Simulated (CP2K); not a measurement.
CP2K run on LaCuSeO (P4/nmm, 8 atoms in the cell): self-consistent single point.

Computed with LDA (Pade form), GPW, DZVP-MOLOPT-SR-GTH basis, GTH-PADE potentials (GTH_POTENTIALS) (CP2K).

```xyz
8
Lattice="4.0695 0.0000 0.0000 0.0000 4.0695 0.0000 0.0000 0.0000 8.8245" Properties=species:S:1:pos:R:3 pbc="T T T"
La     0.0000     2.0348     7.5889
La     2.0348     0.0000     1.2356
Cu     2.0348     2.0348     4.4123
Cu     0.0000     0.0000     4.4123
Se     0.0000     2.0348     2.9191
Se     2.0348     0.0000     5.9055
O      2.0348     2.0348     0.0000
O      0.0000     0.0000     0.0000
```

Reference input (self-consistent single point, DFT PBEsol, GPW, DZVP-MOLOPT-SR-GTH basis, GTH-PBE potentials (GTH_POTENTIALS)): CUTOFF = 600 Ry; REL_CUTOFF = 50 Ry; KPOINTS/SCHEME = MONKHORST-PACK 5 5 3; XC_FUNCTIONAL = PBE:PBESOL; La/BASIS_SET = DZVP-MOLOPT-SR-GTH; La/POTENTIAL = GTH-PBE-q11; Cu/BASIS_SET = DZVP-MOLOPT-SR-GTH; Cu/POTENTIAL = GTH-PBE-q11; Se/BASIS_SET = DZVP-MOLOPT-SR-GTH; Se/POTENTIAL = GTH-PBE-q6; O/BASIS_SET = DZVP-MOLOPT-SR-GTH; O/POTENTIAL = GTH-PBE-q6. This run's input differs from it in these lines:

```diff
@@ -40,6 +40,3 @@
     &XC
-      &XC_FUNCTIONAL
-        &PBE
-          PARAMETRIZATION PBESOL
-        &END PBE
+      &XC_FUNCTIONAL PADE
       &END XC_FUNCTIONAL
@@ -80,3 +77,3 @@
       BASIS_SET DZVP-MOLOPT-SR-GTH
-      POTENTIAL GTH-PBE-q11
+      POTENTIAL GTH-PADE-q11
     &END KIND
@@ -84,3 +81,3 @@
       BASIS_SET DZVP-MOLOPT-SR-GTH
-      POTENTIAL GTH-PBE-q11
+      POTENTIAL GTH-PADE-q11
     &END KIND
@@ -88,3 +85,3 @@
       BASIS_SET DZVP-MOLOPT-SR-GTH
-      POTENTIAL GTH-PBE-q6
+      POTENTIAL GTH-PADE-q6
     &END KIND
@@ -92,3 +89,3 @@
       BASIS_SET DZVP-MOLOPT-SR-GTH
-      POTENTIAL GTH-PBE-q6
+      POTENTIAL GTH-PADE-q6
     &END KIND
```

Log, with long lists cut:

```
 SCF WAVEFUNCTION OPTIMIZATION

  Step     Update method      Time    Convergence         Total energy    Change
     1 NoMix/Diag. 0.20E+00      -     1.02711971      -211.7197548574 -2.12E+02
     2 Broy./Diag. 0.20E+00      -     0.56004988      -213.3436912020 -1.62E+00
     3 Broy./Diag. 0.20E+00      -     0.08015713      -208.2008931801  5.14E+00
     4 Broy./Diag. 0.20E+00      -     0.17933136      -209.9035115559 -1.70E+00
     5 Broy./Diag. 0.20E+00      -     0.02160344      -211.4208004698 -1.52E+00
     6 Broy./Diag. 0.20E+00      -     0.04885942      -210.6783208868  7.42E-01
   [... 11 lines left out ...]
    18 Broy./Diag. 0.20E+00      -     0.00002469      -211.1351231657  3.61E-04
    19 Broy./Diag. 0.20E+00      -     0.00000120      -211.1349981498  1.25E-04
    20 Broy./Diag. 0.20E+00      -     0.00000359      -211.1349501364  4.80E-05
    21 Broy./Diag. 0.20E+00      -     0.00000024      -211.1349391088  1.10E-05
  *** SCF run converged in    21 steps ***

  Overlap energy of the core charge distribution:               0.00000000990477
  Self energy of the core charge distribution:               -378.25633504193763
  Core Hamiltonian energy:                                    101.01479750055410
  Hartree energy:                                             101.14492070784722
  Exchange-correlation energy:                                -35.03832228511929

  Total energy:                                              -211.13493910875081

                     Mulliken Population Analysis

 #  Atom  Element  Kind  Atomic population                           Net charge
       1     La       1         10.231218                              0.768782
       2     La       1         10.231221                              0.768779
   [... lines left out ...]

 STRESS| Analytical stress tensor [bar]
 STRESS|                        x                   y                   z
 STRESS|      x       -5.65642095150E+04   2.26735904219E-03   8.49850319282E-05
 STRESS|      y        2.26735904219E-03  -5.65641892118E+04  -7.02598953129E-05
 STRESS|      z        8.49850319282E-05  -7.02598953129E-05  -5.16930693419E+04
 STRESS| 1/3 Trace                                            -5.49404893562E+04
```

The run converged in 21 iterations. Against the reference run the pressure goes from -1.99 to -5.49 GPa, the largest force goes from 0.049 to 0.229 eV/Å and the gap on the mesh goes from 1.389 to 1.368 eV.

The starting cell comes from a database of computed structures (which also holds hypothetical and non-ambient phases and stackings), without a prior relaxation at this level. Values carry the incompleteness of an atom-centred basis. With a pressure of about -5 GPa the cell is away from its equilibrium volume at this level.

Cost on one core of a shared machine: roughly 60 s.
